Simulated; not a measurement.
Start from Al in the fcc (Cu type) structure (space group Fm-3m, No. 225; a = 3.9937 Å; relaxed with 0.1 eV smearing). Axes: x, y, z lie along the cube axes.

The values are results of r2SCAN, spin-orbit coupling left out, not measurements.

Before the change:

The shortest interatomic distance is 2.824 Å.

It is then changed as follows: compressive biaxial strain of 2.00 % in the plane normal to [001], as in epitaxy on a mismatched substrate; the out-of-plane cell vector and the atoms relax.

### Question
What happens to the energy relative to the base?

### Answer
The energy goes up by 5.8 meV/atom.

### Question
Predict the new out-of-plane strain.

### Answer
The out-of-plane strain is +2.01 %.

Whether these cells are dynamically stable was not tested.
